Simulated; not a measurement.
System: TeO2 (Pbca, No. 61). Method: PBE (plane waves, PAW).

Run with plane-wave cutoff 520 eV, 6×6×4 k mesh (along the axes of the cell as run), Fermi–Dirac smearing 0.01 eV, scalar-relativistic PAW data made under PBE.

Shape and atoms are relaxed at each volume.

The direct gap at Γ against volume; x = 100 ln(V/16.754 Å³). One gap is withheld.

```tsv
V (Å³/atom)	x	gap (eV)
16.084	-4.08	?
16.419	-2.02	2.263
16.754	0.00	2.309
17.090	1.99	2.358
17.425	3.93	2.404
```

Task: Fit a straight line to the rows shown, give the volume deformation potential and predict the withheld gap.

Result: Means of the 4 rows: x̄ = 0.975, ȳ = 2.3335 eV. Σ(x − x̄)(y − ȳ) = 0.4682 and Σ(x − x̄)² = 19.683, so the slope is 0.0238 eV per unit of x, and dE_g/d ln V = 2.4 eV. At x = -4.08: 2.3335 + (0.0238) × (-4.08 − (0.975)) = 2.213 eV. The run gives 2.217 eV, 0.004 eV above the line.

Spin–orbit coupling is not included.

Note: the volume lies 9 % above that of the published cell; the bulk modulus comes from volumes at which shape and atoms were relaxed.
